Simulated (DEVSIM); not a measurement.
Structure: Mo/ZrO2/SiO2/n-Si capacitor, at 250 K.

Layer 1 from the left is ZrO2, thickness (nm) 14.0. Layer 2 from the left is SiO2, thickness (nm) 0.580. Layer 3 from the left is Si, thickness (nm) 4900, Nd (cm⁻³) 1.4e16.

Metal gate on the left, work function 4.6 eV. Fixed charge at the semiconductor interface 0 cm⁻² (in units of +e); no interface traps.

Constants are typed, rounded textbook-type inputs, not results; the design itself was drawn at random and stands for no fabricated device. Values at 300 K; Nc and Nv go as T^1.5, mobilities as T to minus their exponent, the gap by Varshni's rule with the affinity fixed.

ZrO2: gap (eV) 5.7, affinity (eV) 2.6, permittivity 25. SiO2: gap (eV) 9, affinity (eV) 0.9, permittivity 3.9. Si: gap (eV) 1.124, affinity (eV) 4.05, permittivity 11.7, Nc (cm⁻³) 2.86e19, Nv (cm⁻³) 3.1e19, Varshni α (eV/K) 0.000473, Varshni β (K) 636.

DEVSIM, 1D Poisson equation in equilibrium, Boltzmann statistics, complete ionisation; no quantum confinement or tunnelling. Metal contacts follow the ideal Schottky-Mott rule: no Fermi-level pinning, no interface dipoles.

Task: What does the simulation give for the threshold voltage (band bending 2φF)?

Result: threshold voltage (band bending 2φF) -0.48 V.
